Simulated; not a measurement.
Output of an unnamed-code run (abridged):

```
WARN dft: RAYON_NUM_THREADS=1 ignored (pool sized by the plan → 1); use --threads N
Pseudopotentials: kind: paw
Pseudopotential: Fe, paw, valence charge 16
Pseudopotential: Ge, paw, valence charge 14
Crystal: 4 atoms, lattice volume = 48.608 Å³
Basis set: ecut = 420 eV, 949 PW (Γ), exchange–correlation on 50×50×50 points (8 copies of the dense FFT grid, shifted against one another)
Bands: 45, of which v1, the nominal top of the filled ones, is band 31 counted from 1 (30 counted from 0)
Symmetry: 8 space group operations
Space group: P4mm (ITA 99), of the structure as read, at distance tolerance 3.6e-5 Å
Magnetic group: BNS 99.163 (UNI 823), of the structure as read, at distance tolerance 3.6e-5 Å
k-points: 40 of 343 (time reversal used)
PAW frozen core: Fe, regenerated for the run's functional, and the local potential with it
PAW frozen core: Ge, regenerated for the run's functional, and the local potential with it
Initial density: superposition of atomic densities (chi_scale 0.1, normalization cell)
Starting moments: Σ|m| = 12 μB on 3 of 4 sites
Initial wavefunctions: pseudopotential atomic-orbital guess
Eigensolver: davidson
Functional: x = pbesol(κ = 0.804, μ = 0.12345679012345678), c = pbesol(β = 0.046)
SCF iter   1: F=—  HF=-17600.722232 eV  |F-HF|=—  |Δ(HF+E_count)|=         —  Δρ=1.77e-1 (↑1.77e-1 ↓9.78e-2)  dr2=3.11e0  dr2_m=7.96e0  M=6.854 μB ∫|m|=7.203 μB  β_m=0.30  ethr=3.10e-3  ⟨swp⟩=6.6  Hψ=12652  notcnv=0  defer=19
Mixer restart at iter 1: flushing history
all-band conjugate gradients solve this SCF's bands
preconditioner: auto → Kerker (q_TF=auto, 2.841 Å⁻¹)
spin=Collinear: Kerker preconditioning applied to the charge; magnetization (m = ρ↑ − ρ↓) channel mixes plain (no charge-response kernel on spin).
SCF iter   2: F=—  HF=-17599.185074 eV  |F-HF|=—  |Δ(HF+E_count)|=    1.54e0  Δρ=9.25e-2 (↑9.25e-2 ↓7.61e-2)  dr2=5.42e-1  dr2_m=3.04e0  M=7.071 μB ∫|m|=7.443 μB  β_m=0.50  ethr=3.10e-3  ⟨swp⟩=2.6  Hψ=5660  notcnv=0  defer=364
SCF iter   3: F=—  HF=-17600.303751 eV  |F-HF|=—  |Δ(HF+E_count)|=    1.12e0  Δρ=4.43e-2 (↑4.43e-2 ↓4.10e-2)  dr2=2.19e-1  dr2_m=7.78e-1  M=6.524 μB ∫|m|=6.976 μB  β_m=0.67  ethr=8.73e-4  ⟨swp⟩=2.9  Hψ=5595  notcnv=0  defer=364
SCF iter   4: F=—  HF=-17600.503116 eV  |F-HF|=—  |Δ(HF+E_count)|=         —  Δρ=1.11e-2 (↑1.11e-2 ↓5.22e-3)  dr2=1.46e-1  dr2_m=1.04e-2  M=6.324 μB ∫|m|=6.814 μB  β_m=0.67  ethr=3.54e-4  ⟨swp⟩=2.2  Hψ=5724  notcnv=0  defer=365
Mixer restart at iter 4: flushing history
SCF iter   5: F=—  HF=-17600.463712 eV  |F-HF|=—  |Δ(HF+E_count)|=   3.94e-2  Δρ=4.12e-3 (↑4.12e-3 ↓3.61e-3)  dr2=1.92e-2  dr2_m=6.05e-4  M=6.323 μB ∫|m|=6.795 μB  β_m=0.69  ethr=2.35e-4  ⟨swp⟩=2.0  Hψ=5012  notcnv=0  defer=373
SCF iter   6: F=—  HF=-17600.466981 eV  |F-HF|=—  |Δ(HF+E_count)|=   3.27e-3  Δρ=2.01e-3 (↑2.01e-3 ↓1.23e-3)  dr2=7.11e-3  dr2_m=4.42e-4  M=6.344 μB ∫|m|=6.814 μB  β_m=0.69  ethr=3.10e-5  ⟨swp⟩=2.1  Hψ=6827  notcnv=0  defer=361
SCF iter   7: F=—  HF=-17600.468350 eV  |F-HF|=—  |Δ(HF+E_count)|=   1.37e-3  Δρ=1.86e-3 (↑1.71e-3 ↓1.86e-3)  dr2=3.87e-3  dr2_m=1.13e-5  M=6.351 μB ∫|m|=6.816 μB  β_m=0.85  ethr=1.15e-5  ⟨swp⟩=2.0  Hψ=4340  notcnv=0  defer=361
SCF iter   8: F=—  HF=-17600.469560 eV  |F-HF|=—  |Δ(HF+E_count)|=   1.21e-3  Δρ=7.33e-4 (↑7.33e-4 ↓6.61e-4)  dr2=6.52e-4  dr2_m=3.47e-6  M=6.359 μB ∫|m|=6.826 μB  β_m=0.76  ethr=6.25e-6  ⟨swp⟩=2.1  Hψ=4665  notcnv=0  defer=361
SCF iter   9: F=—  HF=-17600.469637 eV  |F-HF|=—  |Δ(HF+E_count)|=   7.74e-5  Δρ=3.52e-4 (↑3.52e-4 ↓3.09e-4)  dr2=1.48e-4  dr2_m=3.55e-6  M=6.362 μB ∫|m|=6.830 μB  β_m=0.67  ethr=1.05e-6  ⟨swp⟩=2.0  Hψ=5711  notcnv=0  defer=361
SCF iter  10: F=—  HF=-17600.469632 eV  |F-HF|=—  |Δ(HF+E_count)|=   4.64e-6  Δρ=1.20e-4 (↑8.23e-5 ↓1.20e-4)  dr2=1.51e-5  dr2_m=4.21e-7  M=6.363 μB ∫|m|=6.830 μB  β_m=0.57  ethr=2.38e-7  ⟨swp⟩=2.4  Hψ=4939  notcnv=0  defer=361
SCF iter  11: F=—  HF=-17600.469626 eV  |F-HF|=—  |Δ(HF+E_count)|=   6.24e-6  Δρ=4.61e-5 (↑3.60e-5 ↓4.61e-5)  dr2=3.12e-6  dr2_m=7.54e-8  M=6.363 μB ∫|m|=6.830 μB  β_m=0.79  ethr=2.43e-8  ⟨swp⟩=2.1  Hψ=4546  notcnv=0  defer=361
SCF iter  12: F=—  HF=-17600.469626 eV  |F-HF|=—  |Δ(HF+E_count)|=   2.02e-7  Δρ=1.09e-5 (↑9.23e-6 ↓1.09e-5)  dr2=1.76e-7  dr2_m=1.17e-8  M=6.363 μB ∫|m|=6.831 μB  β_m=0.89  ethr=5.03e-9  ⟨swp⟩=2.0  Hψ=5047  notcnv=0  defer=361
SCF iter  13: F=—  HF=-17600.469626 eV  |F-HF|=—  |Δ(HF+E_count)|=   3.82e-8  Δρ=1.00e-5 (↑3.04e-6 ↓1.00e-5)  dr2=6.55e-8  dr2_m=6.61e-9  M=6.363 μB ∫|m|=6.831 μB  β_m=0.95  ethr=2.84e-10  ⟨swp⟩=2.0  Hψ=4678  notcnv=0  defer=361
SCF iter  14: F=—  HF=-17600.469626 eV  |F-HF|=—  |Δ(HF+E_count)|=   1.08e-8  Δρ=4.34e-6 (↑1.66e-6 ↓4.34e-6)  dr2=1.64e-8  dr2_m=1.08e-9  M=6.363 μB ∫|m|=6.831 μB  β_m=0.97  ethr=1.06e-10  ⟨swp⟩=1.5  Hψ=3744  notcnv=0  defer=361
SCF iter  15: F=-17600.469626 eV  HF=-17600.469626 eV  |F-HF|=2.32e-9  |Δ(HF+E_count)|=  4.33e-10  Δρ=1.51e-6 (↑1.51e-6 ↓1.28e-6)  dr2=2.28e-9  dr2_m=7.92e-11  M=6.363 μB ∫|m|=6.831 μB  ethr=2.65e-11  ⟨swp⟩=7.2  Hψ=14799  notcnv=0
SCF 1 converged in 15 iterations: F = -17600.469626 eV  dr2 = 2.28e-9
SCF converged after 15 iterations
Magnetization: 6.3632 μB (34.1816 up, 27.8184 down)
Absolute magnetization: 6.8330 μB (∫|ρ↑−ρ↓|, with the PAW one-centre terms)
Spin contamination: 0.1114 ħ² per cell (⟨S²⟩ above its minimum at these occupations)
Per-site moments (μB) at R_I (Å): [(2.1747526089013496, 1.0500147276888123), (2.1779100995664513, 1.0500147276888123), (2.177910099566452, 1.0500147276888123), (-0.11691427223161517, 1.0644970569182264)]
Free energy (F): -17600.469626 eV
Harris-Foulkes:  -17600.469626 eV  (|F-HF|=2.32e-9)
Internal energy: -17600.453051 eV  (E = F + TS)
E sigma→0 (E₀):  -17600.461338 eV
Entropy (-TS):   -0.016576 eV (-4.144 meV/atom)
Fermi energy:    17.857719 eV
--- Per-component energies (eV) ---
  E_band       = -708.670619
  E_kinetic    = 1165.708309
  E_local      = -8238.860414  (includes V_loc(G=0)·N_el)
  E_nonlocal   = 1084.324252
  E_hartree    = 3505.616836
  E_xc         = -426.876993
  E_vxc        = -519.834974  (∫ρ·V_xc dr)
  E_paw        = -5987.397160  (= ΣΔE_a)
  E_vpaw       = -1211.247436  (= ΣTr[D̂ρ^β])
  E_aug_tail   = 0.002535  (compensation charges beyond the density's cutoff)
  E_ewald      = -8704.425956
  E_core_change = 1.455541  (= ΣΔE_core)
  E_smearing   = -0.016576  (= −TS)
  E_closure    = -0.000000  (closes the sum)
  Σ components = -17600.469626   (vs F -17600.469626, Δ=0.00e0)
--- Forces (eV/Å), atoms counted from 1 ---
  atom   1  Fe    -0.26078184     0.00000000     0.00000000
  atom   2  Fe     0.14762774     0.00000000     0.00000000
  atom   3  Fe     0.14762774     0.00000000     0.00000000
  atom   4  Ge    -0.03447078     0.00000000     0.00000000
  max |Σ_I F_I| component: 2.86e-6 eV/Å
--- Stress (GPa, compression-positive) ---
      -10.222879      -0.000000       0.000000
       -0.000000     -10.186575       0.000000
        0.000000       0.000000     -10.186575
  P = ⅓ Tr σ = -10.1987 GPa (-101.987 kbar)
  The stress holds the Pulay correction. Without it, at fixed plane waves, as pw.x and ABINIT print it: P = -10.2808 GPa
--- Band table (eV; the first three rows and the last of 80) ---
  k-point 0 ↑: bands = ["-70.2544", "-70.1994", "-70.1958", "-36.5255", "-36.5243", "-36.5243", "-36.4053", "-36.4006", "-36.4006", "-36.2950", "-36.2948", "-36.2948", "-6.9364", "-6.9363", "-6.9304", "-6.9304", "-6.9302", "5.5724", "12.1924", [...]
  k-point 1 ↑: bands = ["-70.2519", "-70.2015", "-70.1962", "-36.5194", "-36.5179", "-36.5144", "-36.4084", "-36.4027", "-36.3999", "-36.3070", "-36.2991", "-36.2984", "-6.9356", "-6.9327", "-6.9303", "-6.9301", "-6.9299", "5.7866", "12.2593", [...]
  k-point 2 ↑: bands = ["-70.2450", "-70.2080", "-70.1964", "-36.5034", "-36.5013", "-36.4871", "-36.4158", "-36.4095", "-36.3994", "-36.3378", "-36.3090", "-36.3085", "-6.9338", "-6.9299", "-6.9295", "-6.9293", "-6.9245", "6.3843", "11.6406", [...]
  k-point 39 ↓: bands = ["-67.7262", "-67.7233", "-67.7219", "-34.1220", "-34.1192", "-34.1185", "-34.0935", "-33.9153", "-33.9142", "-33.9127", "-33.7929", "-33.7908", "-6.9610", "-6.9609", "-6.9607", "-6.9343", "-6.9342", "8.5947", "13.2076", [...]
```

The structure:

```xyz
4
Lattice="3.6495 0.0000 0.0000 0.0000 3.6495 0.0000 0.0000 0.0000 3.6495" Properties=species:S:1:pos:R:3 pbc="T T T"
Fe     0.0500     1.8248     1.8248
Fe     1.8248     0.0000     1.8248
Fe     1.8248     1.8248     0.0000
Ge     0.0000     0.0000     0.0000
```
Moments meant for the start (each program seeds them in its own way; μB, in the order of the atoms Fe Fe Fe Ge): 4.0 4.0 4.0 0.0.

Q: Reconstruct the input of this run.

A: Other spellings and defaults could give the same log, and not every line can be read from it. The input that was run (DFT, PBEsol, plane waves, default PAW files made with PBE):

Unnamed-code input:
```yaml
crystal:
  lattice:
    - [3.64951800, 0.00000000, 0.00000000]
    - [0.00000000, 3.64951800, 0.00000000]
    - [0.00000000, 0.00000000, 3.64951800]
  atoms:
    - { symbol: Fe, position: [0.01370000, 0.50000000, 0.50000000], spin: 4.0 }
    - { symbol: Fe, position: [0.50000000, 0.00000000, 0.50000000], spin: 4.0 }
    - { symbol: Fe, position: [0.50000000, 0.50000000, 0.00000000], spin: 4.0 }
    - { symbol: Ge, position: [0.00000000, 0.00000000, 0.00000000] }
basis:
  ecutwfc: 420.0 eV
kpoints:
  mp_grid: { grid: [7, 7, 7] }
hamiltonian:
  xc: pbesol
  pseudopotentials: { kind: paw }
magnetization:
  spin_polarized: true
scf:
  occupations: { method: gaussian, width: 0.1 eV }
output:
  forces: true
  eigenvalues: true
  stress: true
```

The starting cell comes from a database of computed structures (which also holds hypothetical and non-ambient phases and stackings), without a prior relaxation at this level. Its lattice was rescaled by up to half a per cent. One atom was moved a little off its site on purpose. The magnetic order is the one reached from the typed start; others were not searched systematically. With a pressure of about -10 GPa the cell is away from its equilibrium volume at this level. The unnamed code's pressure includes its estimate of the finite-basis (Pulay) stress.

The unnamed code is a first-principles code.
